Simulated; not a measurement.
Results of r²SCAN-D4 (PAW) for Nb₂O₅ (C2/c, No. 15, 14 atoms in the cell; start mp-604).

Numerical settings: plane-wave cutoff 500 eV, 10×10×8 k mesh (along the axes of the cell as run), gaussian smearing 0.02 eV, no spin polarisation, scalar-relativistic PAW data made under PBE.

Cell (relaxed at this level):

Space group C2/c (No. 15); a = 12.770 Å, b = 4.878 Å, c = 5.561 Å, α = γ = 90.00°, β = 104.86°

```csv
atom,site,symmetry,x,y,z
Nb,8f,1,0.1399,0.2419,0.2496
O,8f,1,0.2056,0.0709,0.6280
O,4e,2,0.0000,0.1028,0.2500
O,8f,1,0.3908,0.0557,0.0300
```
(The calculation used a cell of 14 atoms; values per cell refer to that cell.)

Q: Predict the band gap.

A: 
band gap: 3.09 eV (on the SCF k mesh)

Note: the relaxation could not lower the start's symmetry, so the cell can be a saddle point above a distorted one.

Spin–orbit coupling is not included.

A start named mp-… is a Materials Project structure, which need not be a measured phase.

The program is a first-principles code.
